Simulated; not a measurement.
The parent structure is GaCo in the CsCl type structure (space group Pm-3m, No. 221; a = 2.8817 Å; non-magnetic).

(Cell as relaxed with PBE.)

Levels (PAW): PBE (420 eV, spin-orbit coupling left out); PBEsol (420 eV, spin-orbit coupling left out).

Each level relaxes its own structure.

```tsv
base	PBE	PBEsol
volume per atom	11.96 Å³	11.45 Å³
lattice parameter a	2.882 Å	2.840 Å
band gap	zero	zero
```

Repeat with the non-magnetic state imposed from the start: the base had already lost its seeded moments, so this is the same state again, and its energy relative to the base is zero for that reason.

```tsv
quantity	PBE	PBEsol
volume per atom	11.96 Å³	11.45 Å³
energy relative to the base (σ→0)	0.00 eV/atom	0.00 eV/atom
band gap	zero	zero
```

PBE's volume per atom lies 0.51 Å³ above PBEsol's (4.5 %); both find a non-magnetic metal. Neither level is exact; PBEsol is the comparison here, not a measurement.

No phonon test of stability was made. Seeded moments were not kept for the base. All final runs are without spin polarisation.
